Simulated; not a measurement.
**Heterobilayers with TiS2**

Plane-wave PAW runs of the program at PBE+D3(BJ), 420 eV, without spin–orbit coupling; bilayers in 1×1 cells each in the registry named, which need not be the lowest; interaction energies of the frozen layers; gaps on sampled points. Unlike sheets are strained to one cell, and sheets marked ML, silicene, germanene, stanene, blue-P, arsenene, antimonene, bismuthene, InS, InTe and GaTe are predicted or substrate-bound forms, here free.

```
bilayer                                                                                                                                       spacing (Å)  interaction (meV/Å²)
--------------------------------------------------------------------------------------------------------------------------------------------  -----------  --------------------
WSe2 on TiS2, antiparallel, shifted by (1/3,2/3); TiS2 octahedral (1T); WSe2 trigonal-prismatic (1H); facing atoms over hollows or bridges           2.81                 -33.4
TiS2 on TiSe2, parallel; TiSe2 octahedral (1T); TiS2 octahedral (1T); facing atoms over hollows or bridges                                           2.77                 -31.9
ZnO-ML on TiS2, parallel; TiS2 octahedral (1T); facing Zn atop S, held by symmetry                                                                   2.72                 -32.5
TiS2 on TaS2, parallel, shifted by (1/3,2/3); TaS2 trigonal-prismatic (1H); TiS2 octahedral (1T); facing atoms over hollows or bridges               2.72                 -34.8
TaSe2 on TiS2, antiparallel, shifted by (1/3,2/3); TiS2 octahedral (1T); TaSe2 trigonal-prismatic (1H); facing atoms over hollows or bridges   (withheld)            (withheld)
```

**Question.** Complete the blanks.

**Answer.** 
- TaSe2 on TiS2, antiparallel, shifted by (1/3,2/3); TiS2 octahedral (1T); TaSe2 trigonal-prismatic (1H); facing atoms over hollows or bridges, spacing (Å): 2.74
- TaSe2 on TiS2, antiparallel, shifted by (1/3,2/3); TiS2 octahedral (1T); TaSe2 trigonal-prismatic (1H); facing atoms over hollows or bridges, interaction (meV/Å²): -37.0
